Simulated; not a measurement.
This concerns the formation energy of WTe (P6₃/m) from the elements. Reaction: Te (P3₁21) + W (bcc) → WTe (P6₃/m). A negative value means that the right-hand side lies lower. The value is per atom of the solid.

WTe (P6₃/m), 12 atoms in the cell; this is a structure built by hand that this text hasn't matched to a measured one; metallic (partly filled levels) with PBE; spin state with PBE: run without spin, k-point mesh 8×4×4 on the run's own vectors.
```xyz
12
Lattice="0.0000 0.0000 4.5180 8.9056 0.0000 0.0000 -4.4528 7.7124 0.0000" Properties=species:S:1:pos:R:3 pbc="T T T"
W      1.4975     0.4226     1.1295
Te     0.8079     3.1865     1.1295
W      7.7909     1.0856     1.1295
Te     1.2893     6.8189     1.1295
W      4.0700     6.2043     1.1295
Te    -2.0972     5.4196     1.1295
W      2.9553     7.2899     3.3885
Te     3.6449     4.5260     3.3885
W     -3.3381     6.6268     3.3885
Te     3.1635     0.8936     3.3885
W      0.3828     1.5082     3.3885
Te     6.5500     2.2929     3.3885
```

Te (P3₁21), 3 atoms in the cell; metallic (partly filled levels) with PBE, k-point mesh 12×12×6 on the run's own vectors. Conventional cell: a = 4.3164 Å, b = 4.3164 Å, c = 5.9666 Å, α = 90.00°, β = 90.00°, γ = 120.00°.

W (bcc, Im-3m), 1 atom in the cell; spin state with PBE: run without spin, k-point mesh 26×26×26 on the run's own vectors. Conventional cell: a = b = c = 3.1593 Å, α = β = γ = 90.00°.

All numbers come from an electronic-structure code, plane waves with PAW, the program's default PAW set, cutoff 420 eV, 500 eV for r2SCAN. The structures are at rest with PBE+D3(BJ); other levels are single points on them, but for the rows marked own geometry. Neutral cells; Fermi-Dirac smearing of at most 0.10 eV in the solids, energies taken to zero width. The lattices are those relaxed with PBE+D3(BJ), so at other levels the solids can be strained, which adds to the spread. A dispersion term (D3(BJ), or D4 for r2SCAN) was computed beside these levels and is taken off wherever the name lacks it. No zero-point or thermal terms. No structure search was made; lower ones may exist. Spin-orbit coupling is left out. The d electrons get no Hubbard U. The state moves with the level: Te (P3₁21) is free of partly filled levels with r2SCAN+D4 (own geometry) but metallic or partly filled with PBE.

Levels: PBE, PBE+D3(BJ), LDA, r2SCAN, r2SCAN+D4, r2SCAN+D4 (own geometry).

Problem. Do the levels agree on the sign?

Solution. downhill: PBE (-0.03), r2SCAN (-0.06), r2SCAN+D4 (-0.04), r2SCAN+D4 (own geometry) (-0.04); uphill: PBE+D3(BJ) (0.06); too close to call: LDA (-0.01) (values in eV/atom; within 0.02 eV/atom of zero counts as too close to call). The levels span 0.12 eV/atom, from r2SCAN (-0.06) to PBE+D3(BJ) (0.06). They disagree on the sign.
